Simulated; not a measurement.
# What x(Te) = 0.375, 12 atoms, Pmm2 does to TiO2

Take TiO2 in the anatase structure (space group I4_1/amd, No. 141; a = 3.7780 Å, c = 9.5887 Å) as the base.

The other end (x = 1) is TiTe$_{2}$ in the anatase structure (space group I4_1/amd, No. 141; a hypothetical phase, not in the database extracts checked): 28.52 Å³/atom, gap zero; this end may not be an ambient phase.

Modification: a fraction x = 0.375 of the O sites is given to Te, ordered in a cell of 12 atoms (symmetry Pmm2). Cell and atoms were relaxed within this symmetry, which no distortion was allowed to break, and ended in a structure that is no longer anatase. The shifts below therefore include a change of structure as well as of composition.

All numbers come from DFT with r2SCAN, PAW potentials and a 500 eV plane-wave cutoff, no spin-orbit coupling, earlier PAW set. Γ-centred 13×9×4 mesh, Fermi–Dirac width 0.05 eV, for the changed cell.

```csv
quantity,base,changed,shift
volume per atom,11.41 Å³,19.79 Å³,+8.389 Å³
density,3.88 g/cm³,4.57 g/cm³,+0.698 g/cm³
band gap,2.53 eV,zero,–
```

Cost of the whole job for the changed cell (relaxation, final SCF and bands): about 100 core-minutes (a rough figure).

A trial with spin polarisation found a lower state for one case, which could not be relaxed; the values given are those without spin. These are small ordered cells, not random alloys; other orderings at the same x differ. Spin-orbit coupling, missing from the scalar runs, can matter with Te. No phonon test of stability was made. No Hubbard U is applied, and correlation can decide whether such a compound is a metal. The final runs are not spin-polarised. TiTe2 changed shape or symmetry markedly on relaxing and may have left the parent's structure type. TiTe2 has a high density of states at the Fermi level and may be magnetic at this level. Under x(Te) = 0.375, 12 atoms, Pmm2 the cell changed shape so far that it is another structure. The zero or small gap of Ti4Te3O5 can change with the level of theory.
